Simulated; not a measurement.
Consider the following.

```yaml
crystal:
  lattice:
    - [0.02614, 3.03967, 3.03967]
    - [3.03967, 0.02614, 3.03967]
    - [3.06581, 3.06581, 0.00000]
  atoms:
    - { symbol: Cu, position: [0.00184, 0.00184, 0.99816] }
    - { symbol: I, position: [0.24816, 0.24816, 0.25184] }
```

No spin polarisation.

Calculations: PBE (PAW; 420 eV plane waves; scalar-relativistic without spin-orbit coupling). Γ-centred 9×9×9 mesh, Fermi–Dirac width 0.05 eV.

Problem. Predict the stress and gap character.

Solution. The stress (xx, yy, zz, yz, xz, xy; compression positive) is (-0.01, -0.01, -0.01, 0.00, 0.00, -0.37) GPa and the gap character comes out as direct at Γ.

With I present, leaving out spin-orbit coupling can change the band edges. The cells carry an imposed strain or load. Stability against distortions was not tested. The final runs are not spin-polarised. The cell was made from CuI in the zinc blende structure (space group F-43m, No. 216) by this change: tensor shear ε_xy = +0.86 %.
